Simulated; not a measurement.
Base system: PbTe in the zinc blende structure (space group F-43m, No. 216; a = 7.284 Å; a hypothetical phase, not in the database extracts checked). Axes: x, y, z lie along the cube axes.

Method: r2SCAN, spin-orbit coupling left out.

For the base:

The valley order is X along ⟨100⟩ 0.75 eV.

Now apply this change: the symmetric strain tensor [-0.0064 0.0016 -0.0094; 0.0016 -0.0224 -0.0028; -0.0094 -0.0028 0.0118]; the atoms relax in the strained cell.

Estimate the effect on the stress and valley order.

The stress (xx, yy, zz, yz, xz, xy; compression positive) amounts to (0.46, 0.46, 0.44, -0.04, -0.15, 0.02) GPa; the valley order (the lowest conduction-band minima on the path, energy above the VBM, named in the base's zone) changes from X along ⟨100⟩ 0.75 eV to X along [010] 0.62 eV; X along [100] 0.65 eV; X along [001] 0.71 eV.

Spin-orbit coupling, missing from the scalar runs, can matter with Pb and Te. The levels and masses belong to the bands next to the band gap. The shear stresses have the same sign as the shear strains although compression counts as positive: with the atoms relaxed, the lattice doesn't resist these shears but is driven further along them. This hypothetical phase is thus elastically unstable, held here by its fixed cell, and a stable crystal would show the opposite signs.
